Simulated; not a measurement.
Coverage and cell size: H on the (0001) surface of MoP (cut with top plane Mo), one adsorbate a 1x1 (9 Å²) or 2x2 (36 Å²) cell, held over its site by symmetry. Energies against ½ H2(g), without zero-point or thermal terms.

Calculation: PBE (plane waves to 420 eV, PAW).

```tsv
site, area an adsorbate	atoms	E_ads (eV)	height (Å)	Δ work function (eV)	rough cost
hollow Mo-Mo-Mo, 9 Å²	8	___	0.81	___	around 26 core-seconds (rough)
hollow Mo-Mo-Mo, 36 Å²	29	-0.83	0.79	0.08	very roughly 2.8 core-minutes
over P at depth 1.4 Å, 9 Å²	8	___	0.93	0.24	roughly 30 core-seconds
over P at depth 1.4 Å, 36 Å²	29	-0.60	0.93	0.05	very roughly 3.0 core-minutes
top Mo, 9 Å²	8	0.16	1.72	2.91	around 30 core-seconds (rough)
top Mo, 36 Å²	29	___	1.81	0.63	about 4 core-minutes (a rough figure)
```

Question: Complete the blanks.

Answer: 
- hollow Mo-Mo-Mo, 9 Å², E_ads (eV): -0.80
- hollow Mo-Mo-Mo, 9 Å², Δ work function (eV): 0.28
- over P at depth 1.4 Å, 9 Å², E_ads (eV): -0.58
- top Mo, 36 Å², E_ads (eV): -0.16
